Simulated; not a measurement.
Given:

```xyz
2
Lattice="5.2311 0.0000 0.0000 0.0000 5.2311 0.0000 2.6156 -2.6156 3.5576" Properties=species:S:1:pos:R:3 pbc="T T T"
K      0.0000     0.0000     0.0000
I      2.6156     2.6156     0.0000
```

No spin polarisation.

The values are results of PBE, PAW, 420 eV (scalar-relativistic without spin-orbit coupling), not measurements. Γ-centred 8×8×8 mesh, Fermi–Dirac width 0.05 eV.

**Question.** Predict the electron mass, band gap and space group.

**Answer.** 
- Electron mass: 0.36 mₑ out of plane, 0.34 mₑ in plane (at Γ)
- Band gap: 3.75 eV
- Space group: I4/mmm (No. 139)

Spin-orbit coupling, missing from the scalar runs, can matter with I. The cells carry an imposed strain or load. Masses are band curvatures over ±0.01 Å⁻¹ around the edge. No phonon test of stability was made. The cell was made from KI in the rock salt structure (space group Fm-3m, No. 225) by this change: biaxial strain +3.00 %, plane normal [001], relaxed out of plane.
